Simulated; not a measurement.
GaP (R3m), PBE with spin-orbit coupling, rigid bands run with an electronic-structure code: Condition of this run: uniaxial stress along [111] of -1.4 GPa (compression positive) (the target of the relaxation). band gap 1.53 eV, N_c = 4.34e19 cm⁻³ and N_v = 1.34e19 cm⁻³ at 300 K, conductivity masses of 0.342 mₑ (electrons) and 0.461 mₑ (holes). Take k_BT = 0.02585 eV.

**Question.** Find the intrinsic carrier density and the intrinsic Fermi level.

**Answer.** n_i = √(N_c N_v) exp(−E_g/2k_BT) = 2.41e19 × exp(−29.59) = 3.4e6 cm⁻³. The level lies (k_BT/2) ln(N_v/N_c) = -15 meV from mid-gap (positive towards the conduction band). Each 0.1 eV added to the gap lowers n_i by a factor of 6.9.

**Question.** What built-in voltage has an abrupt junction with N_A = 1e17 and N_D = 1e17 cm⁻³, all dopants ionised?

**Answer.** V_bi = E_g/e − (k_BT/e) ln(N_c N_v/(N_A N_D)) = 1.53 − 0.02585 × 10.97 = 1.25 V. It follows the computed gap one for one.

**Question.** A film of it is 5 nm thick. Estimate the confinement energies in an infinite well.

**Answer.** ħ²π²/(2m t²) = 0.376 eV·nm²/(m/mₑ × t²) gives 44.0 meV for electrons and 32.6 meV for holes, so the gap would widen to about 1.61 eV. Finite barriers and nonparabolic bands lower this, and with several valleys or bands the heaviest mass along the normal sets the lowest level, not this average.

Rigid, parabolic bands with the computed gap; masses take one relaxation time for all states. Geometry: cell and atoms relaxed with PBEsol.
